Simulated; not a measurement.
## CsPbCl3: transverse stress against strain

CsPbCl3 (cubic perovskite, Pm-3m, 37.737 Å³/atom at rest, cube axes along x, y and z) under a strain ε along a cube axis (axis z), the other axes held. PBE in a plane-wave DFT program (PAW, default set), 420 eV, 6×6×6 Γ-centred mesh, Fermi-Dirac smearing 0.05 eV; ions are relaxed within the symmetry of each cell. Stress is positive for a compressed cell.

Here s stands for strain and y for stress xx.

```csv
strain (%),stress xx (GPa)
-1.20,0.10
-0.60,0.05
0.00,0.00
0.60,-0.05
1.20,-0.10
3.00,?
```

**Question.** Fit y against s with a straight line, and predict the withheld value at s = 3.00.

**Answer.** Means: s 0, y 0.000. About the means, the sum of products is -0.30000 and the sum of squares of s is 3.6000; the slope is their ratio. Least squares gives y = 0.000 - 0.0833·s. Residuals (row less fit): 0.000, 0.000, 0.000, 0.000, 0.000; standard error 0.000 (degrees of freedom: 3). The slope gives the elastic constant C12 = 8.3 ± 0.2 GPa. At the withheld row, y = 0.000 - 0.0833 × 3.0 = -0.250 GPa. The calculation gives -0.23 GPa, 0.020 GPa above the prediction (6.1 % of the range of y, the withheld value included). The row lies outside the fitted rows, so this is an extrapolation. The fitted rows scatter only by rounding.

The primitive cell can neither tilt nor turn polar against its symmetry, as such crystals can under strain. CsPbCl3 is here the ideal cubic form; the compound distorts at low or room temperature. Rows are the converged runs of the series near zero and its far end; series whose fitted rows scatter by over a few per cent of the range, as at a crossing or softening among them, aren't shown in this form. Most that stay on the fit to the last digits aren't either.
